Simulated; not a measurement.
A structure of SnO2 (rutile start, 72-atom cell) (held in this type by symmetry, stable or not) off equilibrium:

```xyz
72
Lattice="9.6600 0.0000 0.0000 0.0000 9.6600 0.0000 0.0000 0.0000 9.7200" Properties=species:S:1:pos:R:3 pbc="T T T"
Sn     0.0000     0.0000     0.0000
Sn     0.0000     0.0000     3.2400
Sn     0.0000     0.0000     6.4800
Sn     0.0000     4.8300     0.0000
Sn     0.0000     4.8300     3.2400
Sn     0.0000     4.8300     6.4800
Sn     4.8300     0.0000     0.0000
Sn     4.8300     0.0000     3.2400
Sn     4.8300     0.0000     6.4800
Sn     4.8300     4.8300     0.0000
Sn     4.8300     4.8300     3.2400
Sn     4.8300     4.8300     6.4800
Sn     2.4150     2.4150     1.6200
Sn     2.4150     2.4150     4.8600
Sn     2.4150     2.4150     8.1000
Sn     2.4150     7.2450     1.6200
Sn     2.4150     7.2450     4.8600
Sn     2.4150     7.2450     8.1000
Sn     7.2450     2.4150     1.6200
Sn     7.2450     2.4150     4.8600
Sn     7.2450     2.4150     8.1000
Sn     7.2450     7.2450     1.6200
Sn     7.2450     7.2450     4.8600
Sn     7.2450     7.2450     8.1000
O      1.4731     1.4731     0.0000
O      1.4731     1.4731     3.2400
O      1.4731     1.4731     6.4800
O      1.4731     6.3031     0.0000
O      1.4731     6.3031     3.2400
O      1.4731     6.3031     6.4800
O      6.3031     1.4731     0.0000
O      6.3031     1.4731     3.2400
O      6.3031     1.4731     6.4800
O      6.3031     6.3031     0.0000
O      6.3031     6.3031     3.2400
O      6.3031     6.3031     6.4800
O      0.9418     3.8881     1.6200
O      0.9418     3.8881     4.8600
O      0.9418     3.8881     8.1000
O      0.9418     8.7181     1.6200
O      0.9418     8.7181     4.8600
O      0.9418     8.7181     8.1000
O      5.7718     3.8881     1.6200
O      5.7718     3.8881     4.8600
O      5.7718     3.8881     8.1000
O      5.7718     8.7181     1.6200
O      5.7718     8.7181     4.8600
O      5.7718     8.7181     8.1000
O      3.8881     0.9418     1.6200
O      3.8881     0.9418     4.8600
O      3.8881     0.9418     8.1000
O      3.8881     5.7718     1.6200
O      3.8881     5.7718     4.8600
O      3.8881     5.7718     8.1000
O      8.7181     0.9418     1.6200
O      8.7181     0.9418     4.8600
O      8.7181     0.9418     8.1000
O      8.7181     5.7718     1.6200
O      8.7181     5.7718     4.8600
O      8.7181     5.7718     8.1000
O      3.3568     3.3568     0.0000
O      3.3568     3.3568     3.2400
O      3.3568     3.3568     6.4800
O      3.3568     8.1868     0.0000
O      3.3568     8.1868     3.2400
O      3.3568     8.1868     6.4800
O      8.1868     3.3568     0.0000
O      8.1868     3.3568     3.2400
O      8.1868     3.3568     6.4800
O      8.1868     8.1868     0.0000
O      8.1868     8.1868     3.2400
O      8.1868     8.1868     6.4800
```

Level of theory: PBE (plane waves to 420 eV, PAW). No spin–orbit coupling. Its k-point mesh 3×3×3, Fermi–Dirac width 0.01 eV.

Question: What forces act on the atoms (eV/Å, in the order given), and what is the pressure?

Answer: 
| atom | Fx | Fy | Fz |
|---|---|---|---|
| Sn1 | 0.000 | 0.000 | 0.000 |
| Sn2 | 0.000 | 0.000 | 0.000 |
| Sn3 | 0.000 | 0.000 | 0.000 |
| Sn4 | 0.000 | 0.000 | 0.000 |
| Sn5 | 0.000 | 0.000 | 0.000 |
| Sn6 | 0.000 | 0.000 | 0.000 |
| Sn7 | 0.000 | 0.000 | 0.000 |
| Sn8 | 0.000 | 0.000 | 0.000 |
| Sn9 | 0.000 | 0.000 | 0.000 |
| Sn10 | 0.000 | 0.000 | 0.000 |
| Sn11 | 0.000 | 0.000 | 0.000 |
| Sn12 | 0.000 | 0.000 | 0.000 |
| Sn13 | 0.000 | 0.000 | 0.000 |
| Sn14 | 0.000 | 0.000 | 0.000 |
| Sn15 | 0.000 | 0.000 | 0.000 |
| Sn16 | 0.000 | 0.000 | 0.000 |
| Sn17 | 0.000 | 0.000 | 0.000 |
| Sn18 | 0.000 | 0.000 | 0.000 |
| Sn19 | 0.000 | 0.000 | 0.000 |
| Sn20 | 0.000 | 0.000 | 0.000 |
| Sn21 | 0.000 | 0.000 | 0.000 |
| Sn22 | 0.000 | 0.000 | 0.000 |
| Sn23 | 0.000 | 0.000 | 0.000 |
| Sn24 | 0.000 | 0.000 | 0.000 |
| O25 | 0.154 | 0.154 | 0.000 |
| O26 | 0.154 | 0.154 | 0.000 |
| O27 | 0.154 | 0.154 | 0.000 |
| O28 | 0.154 | 0.154 | 0.000 |
| O29 | 0.154 | 0.154 | 0.000 |
| O30 | 0.154 | 0.154 | 0.000 |
| O31 | 0.154 | 0.154 | 0.000 |
| O32 | 0.154 | 0.154 | 0.000 |
| O33 | 0.154 | 0.154 | 0.000 |
| O34 | 0.154 | 0.154 | 0.000 |
| O35 | 0.154 | 0.154 | 0.000 |
| O36 | 0.154 | 0.154 | 0.000 |
| O37 | -0.154 | 0.154 | 0.000 |
| O38 | -0.154 | 0.154 | 0.000 |
| O39 | -0.154 | 0.154 | 0.000 |
| O40 | -0.154 | 0.154 | 0.000 |
| O41 | -0.154 | 0.154 | 0.000 |
| O42 | -0.154 | 0.154 | 0.000 |
| O43 | -0.154 | 0.154 | 0.000 |
| O44 | -0.154 | 0.154 | 0.000 |
| O45 | -0.154 | 0.154 | 0.000 |
| O46 | -0.154 | 0.154 | 0.000 |
| O47 | -0.154 | 0.154 | 0.000 |
| O48 | -0.154 | 0.154 | 0.000 |
| O49 | 0.154 | -0.154 | 0.000 |
| O50 | 0.154 | -0.154 | 0.000 |
| O51 | 0.154 | -0.154 | 0.000 |
| O52 | 0.154 | -0.154 | 0.000 |
| O53 | 0.154 | -0.154 | 0.000 |
| O54 | 0.154 | -0.154 | 0.000 |
| O55 | 0.154 | -0.154 | 0.000 |
| O56 | 0.154 | -0.154 | 0.000 |
| O57 | 0.154 | -0.154 | 0.000 |
| O58 | 0.154 | -0.154 | 0.000 |
| O59 | 0.154 | -0.154 | 0.000 |
| O60 | 0.154 | -0.154 | 0.000 |
| O61 | -0.154 | -0.154 | 0.000 |
| O62 | -0.154 | -0.154 | 0.000 |
| O63 | -0.154 | -0.154 | 0.000 |
| O64 | -0.154 | -0.154 | 0.000 |
| O65 | -0.154 | -0.154 | 0.000 |
| O66 | -0.154 | -0.154 | 0.000 |
| O67 | -0.154 | -0.154 | 0.000 |
| O68 | -0.154 | -0.154 | 0.000 |
| O69 | -0.154 | -0.154 | 0.000 |
| O70 | -0.154 | -0.154 | 0.000 |
| O71 | -0.154 | -0.154 | 0.000 |
| O72 | -0.154 | -0.154 | 0.000 |

Pressure: -0.58 GPa.
